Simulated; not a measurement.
Consider the energy change on adding K to slab B from K (bcc). Reaction: cell B + K (bcc) → cell A. The sign is products less reactants.

Cell A: a layer of C (graphite, P6₃/mmc), 10 atoms, hexagonal cell of 4.93 Å (21.0 Å²), symmetry P6/mmm within 0.02 Å, 5.7 Å thick under 15 Å of vacuum, in-plane vectors held at the crystal's; planes from bottom to top: K | C8 | K; added, foreign or displaced atoms, above the top plane and below the bottom plane: two times K bound to 6 C at 3.19 Å; against B it holds K more, on a cell with eight atoms a plane; spin state with PBE: run without spin, k-point mesh 11×11×1.
```xyz
10
Lattice="4.9300 0.0000 0.0000 -2.4650 4.2695 0.0000 0.0000 0.0000 20.5929" Properties=species:S:1:pos:R:3 pbc="T T T"
C      0.0000     1.4243    10.2964
C      1.2335     0.7122    10.2964
C     -1.2315     3.5573    10.2964
C      0.0000     2.8463    10.2964
C      2.4650     1.4232    10.2964
C      3.6965     0.7122    10.2964
C      1.2315     3.5573    10.2964
C      2.4650     2.8452    10.2964
K      0.0000     0.0000    13.1453
K      0.0000     0.0000     7.4476
```

Cell B: a layer of C (graphite, P6₃/mmc), 9 atoms, hexagonal cell of 4.93 Å (21.0 Å²), symmetry P6mm within 0.02 Å, 2.9 Å thick under 15 Å of vacuum, in-plane vectors held at the crystal's; planes from bottom to top: C8 | K, its two faces unlike (dipole correction applied); added, foreign or displaced atoms, above the top plane: K bound to 6 C at 3.27 Å; spin state with PBE: run without spin, k-point mesh 11×11×1.
```yaml
crystal:
  lattice:
    - [4.92998, 0.00000, 0.00000]
    - [-2.46499, 4.26949, 0.00000]
    - [0.00000, 0.00000, 18.29645]
  atoms:
    - { symbol: C, position: [0.16674, 0.33348, 0.43322] }
    - { symbol: C, position: [0.33348, 0.16674, 0.43322] }
    - { symbol: C, position: [0.16674, 0.83326, 0.43322] }
    - { symbol: C, position: [0.33333, 0.66667, 0.43358] }
    - { symbol: C, position: [0.66667, 0.33333, 0.43358] }
    - { symbol: C, position: [0.83326, 0.16674, 0.43322] }
    - { symbol: C, position: [0.66652, 0.83326, 0.43322] }
    - { symbol: C, position: [0.83326, 0.66652, 0.43322] }
    - { symbol: K, position: [0.00000, 0.00000, 0.59420] }
```

Reference: K (bcc, Im-3m), 1 atom in the cell, k-point mesh 16×16×16 on the run's own vectors. Conventional cell: a = b = c = 5.1737 Å, α = β = γ = 90.00°.

Computed with an electronic-structure code (plane waves, PAW), the program's default PAW set, cutoff 420 eV, 500 eV for r2SCAN. The structures are at rest with PBE+D3(BJ), within the held lattices; other levels are single points on them. Neutral cells; Fermi-Dirac smearing of at most 0.10 eV in the solids, energies taken to zero width. The lattices are those relaxed with PBE+D3(BJ), so at other levels the solids can be strained, which adds to the spread. A dispersion term (D3(BJ), or D4 for r2SCAN) was computed beside these levels and is taken off wherever the name lacks it. No zero-point or thermal terms. Cells are local rest points, mostly with their start's symmetry. Values are for these cell sizes. Cell A has symmetry P6/mmm within 0.02 Å and got no random move, so less symmetric positions, which may lie lower, weren't tried. Cell B has symmetry P6mm within 0.02 Å and got no random move, so less symmetric positions, which may lie lower, weren't tried.

Problem. Predict the value from PBE+D3(BJ).

Solution. -0.03 eV, for cell B + K (bcc) → cell A.

Problem. List the value at the remaining levels and say how far they part.

Solution. 
```
Method     value (eV)  less PBE+D3(BJ)
---------  ----------  ---------------
PBE              0.08             0.11
r2SCAN          -0.07            -0.04
r2SCAN+D4       -0.12            -0.09
```

The levels shown span 0.20 eV, from r2SCAN+D4 (-0.12) to PBE (0.08). They disagree on the sign.

The program is an electronic-structure code.
